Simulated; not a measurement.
Effect of isotropic strain −1.48 % on TiSe2

Base system: TiSe2 in the CdI2 type structure (space group P-3m1, No. 164; a = 3.5416 Å, c = 6.0712 Å; layered, stacked along the Cartesian z axis; relaxed with 0.1 eV smearing).

Modification: the cell is scaled by 0.9852 in all directions; the atoms relax in the strained cell.

Computed with r2SCAN+rVV10 (PAW; 500 eV plane waves; no spin-orbit coupling). Settings: 19×19×10 k-points, 0.1 eV Fermi–Dirac smearing.

The volume per atom decreases by 0.96 Å³, from 21.98 Å³ to 21.02 Å³ and the space group remains P-3m1 (No. 164). The shortest interatomic distance drops by 0.0149 Å, from 2.549 Å to 2.535 Å and the energy grows by 6.1 meV/atom. The pressure (mean of the normal stresses, compression positive) goes from zero to 2.1 GPa and the band gap is still zero. The largest internal atomic displacement is 0.038 Å.

Cost of the whole job for the changed cell (relaxation, final SCF and bands): very roughly 5 core-minutes.

Whether these cells are dynamically stable was not tested. The final runs are not spin-polarised. The zero or small gap of TiSe2 can change with the level of theory.
